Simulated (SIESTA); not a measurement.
**Several settings converged on a (111) slab of Pt (cut from a parent of space group no. 225; 5 atoms in the cell)**

```
CELL_PARAMETERS angstrom
      2.76354     0.00000     0.00000
      1.38177     2.39330     0.00000
      0.00000     0.00000    23.02571
ATOMIC_POSITIONS crystal
  Pt 0.33333 0.33333 0.30401
  Pt 0.66667 0.66667 0.40200
  Pt 0.00000 0.00000 0.50000
  Pt 0.33333 0.33333 0.59800
  Pt 0.66667 0.66667 0.69599
```

Base method: GGA PBEsol, numerical atomic orbitals DZP, PseudoDojo PBEsol standard norm-conserving potentials (rewritten from UPF to PSML) (SIESTA).

Base settings: XC.functional = GGA; XC.authors = PBEsol; potentials = PseudoDojo PBEsol standard; PAO.BasisSize = DZP; PAO.EnergyShift = 0.01 Ry; MeshCutoff = 300 Ry; kgrid.MonkhorstPack = 6 6 1; OccupationFunction = MP; OccupationMPOrder = 0; ElectronicTemperature = 100 meV.

Core times come from one kind of shared machine, to one figure; runs under 30 s give none.

**The vacuum**

The mesh stays at the base's, so the ladder's end is converged at best in this setting alone.

Only quantities that move along the ladder and can be compared are tabulated; forces are left out, as grid noise moves with the cell.

| vacuum between outermost atoms (Å) | free energy less the last step's (meV/atom) |
|---|---|
| 3.0 | -214.64 |
| 4.0 | -62.27 |
| 5.0 | -10.58 |
| 6.0 | -0.27 |
| 7.0 | 0.02 |
| 8.0 | -0.05 |
| 10.0 | -0.02 |
| 12.0 | 0.03 |
| 14.0 | -0.11 |
| 17.0 | 0.00 |
| 20.0 | 0.02 |
| 25.0 | -0.06 |
| 30.0 | 0.00 |

Smallest vacuum between outermost atoms (Å) that holds the free energy within 1 meV/atom of the last step, with all finer ones: 6.0; the step before is off by 11 meV/atom.

**The k-point mesh**

Only quantities that move along the ladder and can be compared are tabulated.

```csv
kgrid.MonkhorstPack,free energy less the last step's (meV/atom),largest difference of a force vector from the last step's (eV/Å),core time / last (rough)
3 3 1,359.51,1.411,0.1
4 4 1,-102.94,0.525,0.2
5 5 1,138.97,0.157,–
6 6 1,-32.99,0.114,0.2
7 7 1,8.74,0.122,–
9 9 1,-8.25,0.039,–
10 10 1,2.90,0.052,–
12 12 1,-4.65,0.009,0.1
14 14 1,-1.25,0.030,0.2
16 16 1,2.81,0.006,0.2
19 19 1,0.70,0.009,0.3
22 22 1,-0.24,0.007,0.4
26 26 1,-0.17,0.008,0.5
30 30 1,-0.11,0.003,0.5
35 35 1,0.00,0.000,1
```

Coarsest kgrid.MonkhorstPack that holds the forces within 0.02 eV/Å of the last step, with all finer ones: 16 16 1, at about 0.2 of the last step's time; the step before is off by 0.030 eV/Å.

Coarsest kgrid.MonkhorstPack that holds the free energy within 0.5 meV/atom of the last step, with all finer ones: 22 22 1, at about 0.4 of the last step's time; the step before is off by 0.70 meV/atom.

**The cutoff of the real-space grid**

The mesh stays at the base's, so the ladder's end is converged at best in this setting alone.

Only quantities that move along the ladder and can be compared are tabulated.

| MeshCutoff | free energy less the last step's (meV/atom) | largest difference of a force vector from the last step's (eV/Å) |
|---|---|---|
| 150 Ry (156 Ry used) | -6.89 | 0.006 |
| 180 Ry (192 Ry used) | -3.99 | 0.005 |
| 210 Ry (243 Ry used) | -1.34 | 0.010 |
| 255 Ry (278 Ry used) | -1.16 | 0.004 |
| 300 Ry (300 Ry used) | -0.51 | 0.003 |
| 360 Ry (380 Ry used) | -0.35 | 0.004 |
| 450 Ry (469 Ry used) | -0.24 | 0.006 |
| 600 Ry (625 Ry used) | 0.00 | 0.000 |

Coarsest MeshCutoff that holds the free energy within 5 meV/atom of the last step, with all finer ones: 180 Ry (192 Ry used); the step before is off by 6.9 meV/atom.

On the base run: the starting cell has typed, rounded lattice constants, without a prior relaxation at this level. The slab is cut from that crystal, and its faces are unrelaxed. Its lattice was rescaled by up to half a per cent. Spin polarisation is off. Values carry the incompleteness of an atom-centred basis. Without a gap this mesh is coarse (it stands for a supercell whose shortest in-plane vector is 17 Å).
